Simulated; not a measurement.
Levels about the gap of amorphous In₂₄O₃₇Be (62 atoms in a cell of 855 Å³, 6.52 g/cm³; zone centre alone, so wide bands show as single levels with stretches between that a denser mesh fills), at the geometry that PBE relaxed, where it gives 0.1 GPa on a denser mesh. The participation number counts the atoms over which a state spreads; weights are charges in smoothed Voronoi cells. The levels come from a single point, so bond lengths are those of that geometry. Method of the levels: PBE, scalar-relativistic without spin-orbit coupling. Sampling: the zone centre alone; Fermi-Dirac width 0.02 eV; no spin polarisation. At PBE the levels at the filled edge of the gap are localised (band-tail or defect states), and the nearest spread-out levels lie 0.8 eV apart at the zone centre. This spacing is far above the smearing width, but wide bands disperse away from the zone centre, so it is a value of this cell and mesh.

A CHGNet melt-quench gave the starting glass, which DFT then relaxed. O atoms were pushed apart under 1.9 Å during the dynamics, to hinder bonds among them. The hot cell started wider than the set density and was brought back towards it in steps. It is the lowest in DFT energy of 2 quenches. It is a model cell: composition and starting density were chosen by hand, and all elements were melted together. No dispersion term was used. Its density started from a set value of 6.42 and ended at 6.52 g/cm³. Cooling (nominally 280 K/ps over its main leg) ran many orders faster than in experiment, which tends to leave more defects and strain. Values belong to this one cell and scatter from quench to quench. Volume and shape were free in the relaxation.

```
E - E(highest filled), eV  filling  participation number        largest on  weight O  weight In  weight Be
-------------------------  -------  --------------------  ----------------  --------  ---------  ---------
-0.46                       filled                  14.8   O, 3 neighbours      0.93       0.07       0.00
-0.41                       filled                  15.1   O, 3 neighbours      0.94       0.06       0.00
-0.36                       filled                  10.6   O, 3 neighbours      0.94       0.06       0.00
-0.26                       filled                  11.6   O, 3 neighbours      0.93       0.06       0.01
-0.21                       filled                   8.6   O, 3 neighbours      0.94       0.05       0.01
-0.13                       filled                   6.8   O, 3 neighbours      0.94       0.05       0.01
0.00                        filled                   4.6   O, 3 neighbours      0.95       0.05       0.01
0.35                         empty                  57.6   O, 3 neighbours      0.57       0.42       0.01
3.32                         empty                  34.2  In, 5 neighbours      0.61       0.39       0.00
3.37                         empty                  38.2  In, 5 neighbours      0.62       0.37       0.00
3.51                         empty                  25.9  In, 5 neighbours      0.61       0.38       0.00
3.61                         empty                  49.0  In, 6 neighbours      0.63       0.37       0.00
3.63                         empty                  41.3  In, 6 neighbours      0.63       0.37       0.00
3.80                         empty                  44.1  In, 6 neighbours      0.62       0.38       0.00
```

Most localised among these is the filled level at +0.00 eV, on a O atom, which has 3 neighbours (In 2.06 Å, In 2.18 Å, In 2.20 Å).
